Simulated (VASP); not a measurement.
TiN: energy against volume

TiN (rock salt, Fm-3m, 9.587 Å³/atom and stress up to 0.05 GPa in the relaxed cell, cube axes along x, y and z) under an equal strain ε along all three axes. PBE in VASP (plane waves, PAW), 600 eV, 18×18×18 Γ-centred mesh, Methfessel-Paxton smearing 0.10 eV; ions are relaxed, or left where forces stay under 0.02 eV/Å, within the symmetry of each cell.

Here V stands for volume and E for E less E0.

| volume (Å³/atom) | E less E0 (meV/atom) | pressure (GPa) |
|---|---|---|
| 9.0237 | 32.64 | 18.99 |
| 9.1625 | 18.23 | 13.74 |
| 9.3027 | 8.13 | 8.82 |
| 9.4444 | 2.11 | 4.23 |
| 9.5875 | 0.00 | -0.05 |
| 9.7320 | 1.60 | -4.06 |
| 9.8780 | 6.75 | -7.80 |
| 10.0254 | 15.28 | -11.28 |
| 10.1743 | 27.02 | -14.53 |
| 10.4765 | ? | ? |

Q: Using the third-order Birch-Murnaghan form, a cubic in V^(-2/3), estimate the missing E at V = 10.4765 from the other rows, showing the fit.

A: With u = V^(-2/3) - 0.222, the rows have u = 0.008716, 0.006380, 0.004079, 0.001812, -0.000420, -0.002619, -0.004786, -0.006921, -0.009024. Least squares gives E = 0.106 + 419.15·u + 378566·u² + 179397·u³. Residuals (row less fit): 0.003, -0.006, 0.003, 0.000, 0.003, -0.002, -0.002, 0.001, 0.001; standard error 0.004 (degrees of freedom: 5). Its minimum lies at u = -0.000554, so V0 = (0.221446)^(-3/2) = 9.596. There d²E/du² = 756500 and d³E/du³ = 1076000, so B0 = (4/9) × 9.596^(-7/3) × 756500 × 0.160218 = 275 GPa (the last factor turns the table's units into GPa), and B0' = 4 + (2/3) × 0.221446 × (1076000)/756500 = 4.2. The departure of B0' from 4 rests on the cubic coefficient. At the withheld row, u = -0.013140, so E = 0.106 + 419.15 × (-0.013140) + 378566 × (-0.013140)² + 179397 × (-0.013140)³ = 59.554 meV/atom. The calculation gives 59.51 meV/atom, 0.044 meV/atom below the prediction (0.1 % of the range of E in the table). The row lies outside the fitted rows, so this is an extrapolation. The scatter of the fitted rows lies at the last printed digit.

In a metal these values are sensitive to mesh and smearing; energies are taken to zero smearing, stresses follow the free energy. The runs aren't spin-polarised. Other structures, which can take over under pressure, weren't tried. The same form fitted to the pressure column gives B0' = 4.2; series where the two differ by over 0.4 aren't shown. For TiN: the electron count is odd and the run is not spin-polarised, which forces a metal. Rows are the converged runs of the series near zero and its far end, less any whose ions stayed unrelaxed beside relaxed ones; series whose fitted rows scatter by over a few per cent of the range, as at a crossing or softening among them, aren't shown in this form.
